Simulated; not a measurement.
Take GaN in the wurtzite structure (space group P6_3mc, No. 186; a = 3.2186 Å, c = 5.2435 Å) as the base. Axes: x lies along a and z along c of the hexagonal cell.

Modification: uniaxial stress, 2 GPa tension along x, with the cell and atoms free to relax against it.

Method: PBE (plane waves to 420 eV, PAW, no SOC), earlier PAW set.

**Question.** Give the band edges at the high-symmetry points of the new zone, measured from its valence-band maximum.

**Answer.** 
```csv
point,valence edge (eV),conduction edge (eV)
Γ,0.00,1.67
Y,-1.03,4.82
C₀,-2.62,5.19
Σ₀,-2.62,5.19
Z,-0.51,4.00
A₀,-1.41,6.21
E₀,-1.41,6.21
T,-1.82,4.26
S,-0.95,4.98
R,-1.82,4.30
```

The gap is 1.67 eV, direct at Γ.

Load acts through the strain it causes; cell and atoms are relaxed under it. Stability under load was not tested beyond the relaxation. k-point labels follow each cell's own Brillouin zone.

The program is an electronic-structure code.
